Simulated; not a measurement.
ZnS (wurtzite type) under epitaxial strain on (11-20)

In-plane vectors held, the normal and the atoms relaxed at PBE; strains carry about 0.1 % of mesh error. Materials are held in the type named, stable or not.

Methods: PBE (plane waves to 420 eV, PAW); r2SCAN (plane waves to 500 eV, PAW); PBE with spin-orbit coupling (plane waves to 420 eV, PAW); HSE06 (plane waves to 420 eV, PAW); HSE06 with spin-orbit coupling (plane waves to 420 eV, PAW). Geometries and values that name no level are of the first. Values not marked SOC have no spin–orbit coupling; PBE gaps are too small against experiment. HSE06 ran on meshes of its own (3×3×5, 3×3×6); its edges and gaps are taken over the mesh and over extra points off it, mostly where PBE has its edges.

| in-plane lattice of | strain a1 (%) | strain a2 (%) | strain along the normal (%) | PBE gap (eV) | HSE06 gap (eV) | HSE06+SOC gap (eV) |
|---|---|---|---|---|---|---|
| GaP | +0.94 | +1.43 | -0.85 | 1.93 | 3.14 | – |
| AlP | +1.11 | +1.21 | -0.86 | 1.94 | 3.15 | – |
| AlAs | +5.10 | +5.35 | -3.21 | 1.42 | 2.57 | 2.57 |
| CdS | +9.13 | +8.30 | ? | ? | 2.09 | – |

Question: Complete the blanks.

Answer: 
- CdS, strain along the normal (%): -4.53
- CdS, PBE gap (eV): 0.98
